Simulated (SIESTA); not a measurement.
A self-consistent single point of ScSi (Cmcm, 4 atoms in the cell) with SIESTA.

Method of the run: LDA PW92, numerical atomic orbitals DZP, PseudoDojo LDA standard norm-conserving potentials (rewritten from UPF to PSML) (SIESTA).

The change in words: the bulk crystal; kgrid.MonkhorstPack: 8 6 1 → 9 9 9. The reference is an unrelaxed, four-atom (110) slab of ScSi with vacuum along z. Reference geometry:
```xyz
4
Lattice="3.6491 0.0000 0.0000 0.0000 5.3142 0.0000 0.0000 0.0000 17.0919" Properties=species:S:1:pos:R:3 pbc="T T T"
Sc     0.9123     2.1293     9.0590
Sc     2.7368     4.8980     8.0329
Si     0.9123     4.6913    10.0919
Si     2.7368     2.3360     7.0000
```

Reference input (self-consistent single point, DFT, LDA PW92, numerical atomic orbitals DZP, PseudoDojo LDA standard norm-conserving potentials (rewritten from UPF to PSML)): XC.functional = LDA; XC.authors = PW92; potentials = PseudoDojo LDA standard; PAO.BasisSize = DZP; PAO.EnergyShift = 0.01 Ry; MeshCutoff = 350 Ry; kgrid.MonkhorstPack = 8 6 1; OccupationFunction = FD; ElectronicTemperature = 1160.45 K; MaxSCFIterations = 150; SCF.Mixer.Method = Pulay; SCF.Mixer.Weight = 0.2. This run's input differs from it in these lines:

```diff
@@ -12,5 +12,5 @@
 %block LatticeVectors
-     3.649113000    0.000000000    0.000000000
-     0.000000000    5.314168000    0.000000000
-     0.000000000    0.000000000   17.091891000
+     1.986975000   -4.928723000    0.000000000
+     1.986975000    4.928723000    0.000000000
+     0.000000000    0.000000000    3.649113000
 %endblock LatticeVectors
@@ -18,6 +18,6 @@
 %block AtomicCoordinatesAndAtomicSpecies
-     0.912278250    2.129296777    9.058992792  1
-     2.736834750    4.898015504    8.032898208  1
-     0.912278250    4.691289055   10.091889949  2
-     2.736834750    2.336023226    7.000001051  2
+     1.986975000    3.556467942    0.912278250  1
+     1.986975000   -3.556467942    2.736834750  1
+     1.986975000    0.794115850    0.912278250  2
+     1.986975000   -0.794115850    2.736834750  2
 %endblock AtomicCoordinatesAndAtomicSpecies
@@ -30,5 +30,5 @@
 %block kgrid.MonkhorstPack
-    8   0   0  0.0
-    0   6   0  0.0
-    0   0   1  0.0
+    9   0   0  0.0
+    0   9   0  0.0
+    0   0   9  0.0
 %endblock kgrid.MonkhorstPack
```

Output, abridged:

```
        iscf     Eharris(eV)        E_KS(eV)     FreeEng(eV)     dDmax    Ef(eV) dHmax(eV)
   scf:    1    -2848.157824    -2864.676855    -2864.737427  1.779196 -5.006688  5.244873
   scf:    2    -2866.703297    -2865.840348    -2865.904234  0.069813 -5.242977  2.581367
   scf:    3    -2866.269327    -2866.158152    -2866.227423  0.062759 -5.481109  0.353199
   scf:    4    -2866.186265    -2866.177921    -2866.248300  0.013874 -5.493533  0.244209
   scf:    5    -2866.165483    -2866.176046    -2866.247518  0.015250 -5.550979  0.254258
   [... 2 lines left out ...]
   scf:    8    -2866.181487    -2866.181405    -2866.252154  0.001069 -5.523360  0.010943
   scf:    9    -2866.181344    -2866.181380    -2866.252163  0.000316 -5.524806  0.003802
   scf:   10    -2866.181405    -2866.181393    -2866.252164  0.000112 -5.524333  0.000380
   scf:   11    -2866.181391    -2866.181392    -2866.252164  0.000005 -5.524363  0.000080
SCF Convergence by DM+H criterion
max |DM_out - DM_in|         :     0.0000054894
max |H_out - H_in|      (eV) :     0.0000803264
SCF cycle converged after 11 iterations

Using DM_out to compute the final energy and forces

siesta: E_KS(eV) =            -2866.1814

siesta: E_KS - E_eggbox =     -2866.1814

siesta: Atomic forces (eV/Ang):
     1   -0.000000    0.029708   -0.000000
     2   -0.000000   -0.029708   -0.000000
     3    0.000000    0.177316    0.000000
     4    0.000000   -0.177316    0.000000
   Tot    0.000000    0.000000   -0.000000
   Max    0.177316
   Res    0.073398    sqrt( Sum f_i^2 / 3N )
   Max    0.177316    constrained

Stress tensor Voigt[x,y,z,yz,xz,xy] (kbar):       52.01       46.16       45.69        0.00       -0.00        0.00
(Free)E + p*V (eV/cell)    -2868.3915
   [... lines left out ...]
siesta: FreeEng =     -2866.252164
   [... lines left out ...]
siesta:     0.032462   -0.000000   -0.000000
siesta:     0.000000    0.028813   -0.000000
siesta:    -0.000000    0.000000    0.028520

siesta: Cell volume =         71.473347 Ang**3

siesta: Pressure (static):
siesta:                Solid            Molecule  Units
siesta:          -0.00032599         -0.00035103  Ry/Bohr**3
siesta:          -0.02993146         -0.03223036  eV/Ang**3
siesta:         -47.95547837        -51.63872808  kBar
```

The run converged in 11 iterations. Against the reference run of the thin slab, whose surfaces are absent in the bulk, the free energy drops by 1.56 eV/atom and the largest force goes from 0.938 to 0.177 eV/Å.

The starting cell comes from a database of computed structures (which also holds hypothetical and non-ambient phases and stackings), without a prior relaxation at this level. Its lattice was rescaled by up to half a per cent. Values carry the incompleteness of an atom-centred basis. With a pressure of about -5 GPa the cell is away from its equilibrium volume at this level.

Cost on one core of a shared machine: roughly 60 s.
